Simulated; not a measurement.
**KI under a change: uniaxial strain ε_zz = −2.00 %**

Take KI in the rock salt structure (space group Fm-3m, No. 225; a = 7.006 Å) as the base. Axes: x, y, z lie along the cube axes.

Modification: uniaxial strain ε_zz = −2.00 %, all other strain components held at zero, atoms relaxed at fixed cell.

Computed with an electronic-structure code, PBEsol, PAW, cutoff 420 eV, no spin-orbit coupling. Settings: 8×8×8 k-points, 0.05 eV Fermi–Dirac smearing.

The volume per atom drops by 0.86 Å³ (42.98 Å³ → 42.12 Å³) and the space group becomes I4/mmm (No. 139) (base: Fm-3m (No. 225)). The shortest interatomic distance decreases by 0.070 Å to 3.433 Å and the energy increases by 1.8 meV/atom. The pressure (mean of the normal stresses, compression positive) rises by 0.277 GPa to 0.28 GPa and the band gap goes up by 0.04 eV (3.87 eV → 3.91 eV). The gap character is still direct at Γ and the valence-band top at Γ (three highest levels, from the VBM) becomes 0.00, -0.01, -0.01 eV (base: 0.00, 0.00, 0.00 eV). The stress (xx, yy, zz, yz, xz, xy; compression positive) amounts to (0.08, 0.08, 0.70, 0.00, 0.00, 0.00) GPa.

Cost of the whole job for the changed cell (relaxation, final SCF and bands): very roughly 13 core-seconds.

Spin-orbit coupling, missing from the scalar runs, can matter with I. No phonon test of stability was made. Labels are those of the standard path for the cell's own space group.
